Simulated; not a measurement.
Starting structure for a constructed model of the (111) surface of fcc Ir, a layer of Co in place of the third plane (bottom of the slab: a bare face, its two planes held).

```yaml
crystal:
  lattice:
    - [2.73720, 0.00000, 0.00000]
    - [-1.36860, 2.37048, 0.00000]
    - [0.00000, 0.00000, 27.00000]
  atoms:
    - { symbol: Ir, position: [0.33333, 0.66667, 0.29640] }
    - { symbol: Ir, position: [0.66667, 0.33333, 0.37917] }
    - { symbol: Ir, position: [0.00000, 0.00000, 0.46195] }
    - { symbol: Co, position: [0.33333, 0.66667, 0.54139] }
    - { symbol: Ir, position: [0.66667, 0.33333, 0.62083] }
    - { symbol: Ir, position: [0.00000, 0.00000, 0.70360] }
```

The numbers are results of PBE (plane waves to 420 eV, PAW), not measurements.

Slab: 6 atoms, 11.0 Å thick at the start with caps and adatoms (thin: gaps and levels are the slab's own); k 16x16x1, smearing 0.1 eV, dipole-corrected; 2 atoms held, the rest relaxed; held to the start's symmetry, so lower structures may exist; spin-polarised, no spin-orbit, no U. Held atoms (counted from 1): 1, 2.

Which atoms move most when this structure relaxes, how far, and what energy is gained?

the energy falls by 0.057 eV. In PBE it lies 0.20 eV a 1x1 cell over the lowest computed structure of the same composition (a layer of Co in place of the second plane). Moves over a fifth of the largest (Å, atoms counted from 1):

| atom | Δx | Δy | Δz |
|---|---|---|---|
| Ir6 | 0.00 | 0.00 | -0.20 |
| Ir5 | 0.00 | 0.00 | -0.16 |
| Co4 | 0.00 | 0.00 | -0.07 |

Path of the relaxation:

```tsv
step	E − E_final (eV)	largest force component (eV/Å)
1	0.057	0.426
2	0.015	0.483
3	0.001	0.115
4	0.000	0.066
5	0.000	0.005
```
